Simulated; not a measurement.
Relaxation of the outer planes of the (110) surface of black phosphorus in its 1x1 cell, outermost plane spacing 0.67 Å in the ideal cut.

Level of theory: PBE with D3(BJ) dispersion (plane waves to 420 eV, PAW).

Set-up: 14 atoms, 10.1 Å thick at the start (thin: even the middle planes leave their bulk spacings, so the relaxation is this slab's own); mesh 9x7x1; 0.1 eV smearing; dipole correction on; all atoms relaxed, moving by up to 1.04 Å, with large sideways shifts in the outermost planes; no symmetry held; no spin, no spin-orbit, no U.

```json
[
 {"plane": "1", "atoms": "P", "bulk spacing to the next (Å)": "0.672", "relaxed spacing (Å)": "___", "change (%)": "___", "rumpling (Å)": "0.00"},
 {"plane": "2", "atoms": "P", "bulk spacing to the next (Å)": "0.907", "relaxed spacing (Å)": "1.164", "change (%)": "28.3", "rumpling (Å)": "0.00"}
]
```

Problem. Complete the blanks.

Solution. 
- 1, relaxed spacing (Å): 0.504
- 1, change (%): -24.9
